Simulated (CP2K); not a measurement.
A user runs CP2K on Ba4Bi3 (I-43d, 14 atoms in the cell) and asks whether the run is sound. The aim is a self-consistent single point with DFT PBEsol, GPW, DZVP-MOLOPT-SR-GTH basis, GTH-PBE potentials (GTH_POTENTIALS).

Cell that was meant: a = 9.1941 Å, b = 9.1941 Å, c = 9.1941 Å, α = 109.47°, β = 109.47°, γ = 109.47°.

Part of the input:

```
    &END COORD
    &KIND Bi
      BASIS_SET DZVP-MOLOPT-SR-GTH
      POTENTIAL GTH-PADE-q5
    &END KIND
    &KIND Ba
      BASIS_SET DZVP-MOLOPT-SR-GTH
      POTENTIAL GTH-PADE-q10
    &END KIND
  &END SUBSYS
  &PRINT
```

Output, abridged:

```
 GLOBAL| Method name                                                        CP2K
   [... lines left out ...]
                        No outer SCF

 Extrapolation method: initial_guess

 Number of electrons:                                                        110
 Number of occupied orbitals:                                                 55
 Number of molecular orbitals:                                                73

 Number of orbital functions:                                                190
 Number of independent orbital functions:                                    190
 SCF WAVEFUNCTION OPTIMIZATION

  Step     Update method      Time    Convergence         Total energy    Change
     1 NoMix/Diag. 0.20E+00      -     1.79995753      -240.3334666642 -2.40E+02
     2 Broy./Diag. 0.20E+00      -     0.00872341      -238.7714649914  1.56E+00
     3 Broy./Diag. 0.20E+00      -     0.08283933      -238.2384915241  5.33E-01
     4 Broy./Diag. 0.20E+00      -     0.00332371      -238.3540569008 -1.16E-01
     5 Broy./Diag. 0.20E+00      -     0.00568675      -238.7114657800 -3.57E-01
     6 Broy./Diag. 0.20E+00      -     0.00026400      -238.7676208802 -5.62E-02
   [... 13 lines left out ...]
    20 Broy./Diag. 0.20E+00      -     0.00000016      -238.7546989396 -2.02E-06
    21 Broy./Diag. 0.20E+00      -     0.00000010      -238.7546991529 -2.13E-07
    22 Broy./Diag. 0.20E+00      -     0.00000014      -238.7547017274 -2.57E-06
    23 Broy./Diag. 0.20E+00      -     9.7682E-09      -238.7547028691 -1.14E-06
  *** SCF run converged in    23 steps ***

  Overlap energy of the core charge distribution:               0.00000000000002
  Self energy of the core charge distribution:               -487.85906749997298
  Core Hamiltonian energy:                                     94.84527948695772
  Hartree energy:                                             192.05461570038727
  Exchange-correlation energy:                                -37.79513391989793
  Smearing free energy correction:                             -0.00039663654633
  Fermi energy:                                                 0.17431648706410

  Total energy:                                              -238.75470286910937

 ENERGY| Total FORCE_EVAL ( QS ) energy [hartree]           -238.754703945121690

   [... lines left out ...]
 STRESS|                        x                   y                   z
 STRESS|      x       -4.42683144314E+03  -8.33386442818E-01  -1.44269909573E+00
 STRESS|      y       -8.33386442818E-01  -4.42742143815E+03  -2.03513573607E+00
 STRESS|      z       -1.44269909573E+00  -2.03513573607E+00  -4.42977319644E+03
 STRESS| 1/3 Trace                                            -4.42800869258E+03
```

Problem. Is anything amiss in this input, and did it matter?

Solution. The run is not sound. The fault is potentials made for LDA (GTH-PADE) in a PBEsol run that was meant to use GTH-PBE. A pseudopotential or PAW dataset holds the core screening of the functional that it was made with. To fix it, use the GTH-PBE potentials that were meant. They were made for PBE, a GGA of the same form as PBEsol, so they are a closer match but not an exact one. The run converged in 23 iterations without an error; against the sound input the pressure goes from 0.50 to -0.44 GPa and the largest force goes from 0.022 to 0.031 eV/Å.

An input that runs soundly differs in these lines (not the only fix; some lines may just follow from the change or write a value another way):
```diff
-      POTENTIAL GTH-PADE-q5
+      POTENTIAL GTH-PBE-q5
-      POTENTIAL GTH-PADE-q10
+      POTENTIAL GTH-PBE-q10
```

With that input, the run converged in 20 iterations: free energy E − TS -6449.9072 eV; Fermi level (on the code's own zero) 4.98 eV; pressure 0.50 GPa; largest force (vector length) 0.022 eV/Å (DFT PBEsol, GPW, DZVP-MOLOPT-SR-GTH basis, GTH-PBE potentials (GTH_POTENTIALS)).

On the sound input: the starting cell comes from a database of published, mostly measured structures (it also holds non-ambient and calculated ones), without a prior relaxation at this level. Its lattice was rescaled by a random factor within 2.5 % of one. Values carry the incompleteness of an atom-centred basis. The potentials were made for another functional than the one used.
